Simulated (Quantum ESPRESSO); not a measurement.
Checking a run of Quantum ESPRESSO on ZrCo6Ge6 (P6/mmm, 13 atoms in the cell). The aim is a self-consistent single point with DFT, PBEsol, plane waves, PSlibrary PAW (PBE) pseudopotentials.

Cell that was meant: a = 5.0060 Å, b = 5.0060 Å, c = 7.6492 Å, α = 90.00°, β = 90.00°, γ = 120.00°.

Part of the input:

```fortran
Ge    72.6300  Ge.pbe-n-kjpaw_psl.1.0.0.UPF
ATOMIC_POSITIONS crystal
Zr    0.0000000000    0.0000000000    0.0000000000
Co    0.0000000000    0.5000000000    0.7500000000
Co    0.0000000000    0.5000000000    0.2500000000
Co    0.5000000000    0.0000000000    0.7500000000
Co    0.5000000000    0.0000000000    0.2500000000
Co    0.5000000000    0.5000000000    0.7500000000
Co    0.5000000000    0.5000000000    0.2500000000
Ge    0.6670000000    0.3330000000    0.5000000000
Ge    0.3330000000    0.6670000000    0.5000000000
Ge    0.0000000000    0.0000000000    0.3400000000
Ge    0.0000000000    0.0000000000    0.6600000000
Ge    0.3330000000    0.6670000000    0.0000000000
Ge    0.6670000000    0.3330000000    0.0000000000
K_POINTS automatic
5 5 3  0 0 0
CELL_PARAMETERS bohr
   9.4598971703     0.0000000000     0.0000000000
  -4.7299485851     8.1925107708     0.0000000000
   0.0000000000     0.0000000000    14.4548061451
```

Output (repeated stretches shortened):

```
     file Zr.pbe-spn-kjpaw_psl.1.0.0.UPF: wavefunction(s)  4S 4P renormalized
   [... lines left out ...]
        k(    1) = (   0.0000000   0.0000000   0.0000000), wk =   0.0266667
        k(    2) = (   0.0000000   0.0000000   0.2181488), wk =   0.0533333
        k(    3) = (   0.0000000   0.2309401   0.0000000), wk =   0.1066667
   [... 15 lines left out ...]

     Dense  grid:   113387 G-vectors     FFT dimensions: (  60,  60,  90)

     Smooth grid:    61749 G-vectors     FFT dimensions: (  45,  45,  72)

     Initial potential from superposition of free atoms

     starting charge      89.9917, renormalised to      90.0000
     Self-consistent Calculation

     iteration #  1     ecut=    55.00 Ry     beta= 0.30

     total energy              =   -2226.22763162 Ry
     estimated scf accuracy    <       3.82625856 Ry

     iteration #  2     ecut=    55.00 Ry     beta= 0.30

     total energy              =   -2226.78920862 Ry
     estimated scf accuracy    <      11.82945368 Ry

     iteration #  3     ecut=    55.00 Ry     beta= 0.30

     total energy              =   -2227.62846304 Ry
     estimated scf accuracy    <       0.46624397 Ry

   [... 15 blocks of this kind left out ...]

     iteration # 19     ecut=    55.00 Ry     beta= 0.30

     total energy              =   -2227.69697257 Ry
     estimated scf accuracy    <          3.2E-10 Ry

     iteration # 20     ecut=    55.00 Ry     beta= 0.30
     End of self-consistent calculation

     the Fermi energy is    13.1802 ev

!    total energy              =   -2227.69697257 Ry
     estimated scf accuracy    <          6.1E-11 Ry
     smearing contrib. (-TS)   =      -0.00072863 Ry
     internal energy E=F+TS    =   -2227.69624394 Ry

     convergence has been achieved in  20 iterations

     Forces acting on atoms (cartesian axes, Ry/au):

     atom    1 type  1   force =     0.00000000    0.00000000    0.00000000
     atom    2 type  2   force =     0.00000000    0.00000000    0.00194734
     atom    3 type  2   force =     0.00000000    0.00000000   -0.00194734
     atom    4 type  2   force =     0.00000000    0.00000000    0.00194734
   [... lines left out ...]

     Total force =     0.009378     Total SCF correction =     0.000018

          total   stress  (Ry/bohr**3)                   (kbar)     P=       19.01
   0.00002072  -0.00000057   0.00000000            3.05       -0.08        0.00
  -0.00000057   0.00002006   0.00000000           -0.08        2.95        0.00
   0.00000000   0.00000000   0.00034695            0.00        0.00       51.04

   JOB DONE.
```

Is anything amiss in this input, and did it matter?

The run is not sound. The fault is a symmetry setting or precision that does not fit the structure (positions typed to 3 decimals). The symmetry that a program finds or is told must be the symmetry of the typed structure; rounding, a loose tolerance or a wrong group changes the k-points, forces and stress that it works with. To fix it, let the typed structure, the tolerance and any stated group agree. The run converged in 20 iterations without an error; against the sound input the free energy is nearly the same (within 1 meV/atom), the pressure stays at 1.90 GPa and the largest force goes from 0.125 to 0.140 eV/Å. The full log also holds: “c_bands:  1 eigenvalues not converged”.

An input that runs soundly differs in these lines (not the only fix; some lines may just follow from the change or write a value another way):
```diff
-Co    0.0000000000    0.5000000000    0.7500000000
-Co    0.0000000000    0.5000000000    0.2500000000
-Co    0.5000000000    0.0000000000    0.7500000000
-Co    0.5000000000    0.0000000000    0.2500000000
-Co    0.5000000000    0.5000000000    0.7500000000
-Co    0.5000000000    0.5000000000    0.2500000000
-Ge    0.6670000000    0.3330000000    0.5000000000
-Ge    0.3330000000    0.6670000000    0.5000000000
-Ge    0.0000000000    0.0000000000    0.3400000000
-Ge    0.0000000000    0.0000000000    0.6600000000
-Ge    0.3330000000    0.6670000000    0.0000000000
-Ge    0.6670000000    0.3330000000    0.0000000000
+Co    0.0000000000    0.5000000000    0.7498100000
+Co    0.0000000000    0.5000000000    0.2501900000
+Co    0.5000000000    0.0000000000    0.7498100000
+Co    0.5000000000    0.0000000000    0.2501900000
+Co    0.5000000000    0.5000000000    0.7498100000
+Co    0.5000000000    0.5000000000    0.2501900000
+Ge    0.6666666667    0.3333333333    0.5000000000
+Ge    0.3333333333    0.6666666667    0.5000000000
+Ge    0.0000000000    0.0000000000    0.3401000000
+Ge    0.0000000000    0.0000000000    0.6599000000
+Ge    0.3333333333    0.6666666667    0.0000000000
+Ge    0.6666666667    0.3333333333    0.0000000000
-   9.4598971703     0.0000000000     0.0000000000
-  -4.7299485851     8.1925107708     0.0000000000
+   9.4598968840     0.0000000000     0.0000000000
+  -4.7299484420     8.1925110187     0.0000000000
```

With that input, the run converged in 17 iterations: free energy E − TS -30309.3612 eV; Fermi level (on the code's own zero) 13.18 eV; pressure 1.90 GPa; largest force (vector length) 0.125 eV/Å (DFT, PBEsol, plane waves, PSlibrary PAW (PBE) pseudopotentials).

On the sound input: the starting cell comes from a database of computed structures (which also holds hypothetical and non-ambient phases and stackings), without a prior relaxation at this level. Its lattice was rescaled by a random factor within 2.5 % of one. Spin polarisation is off.
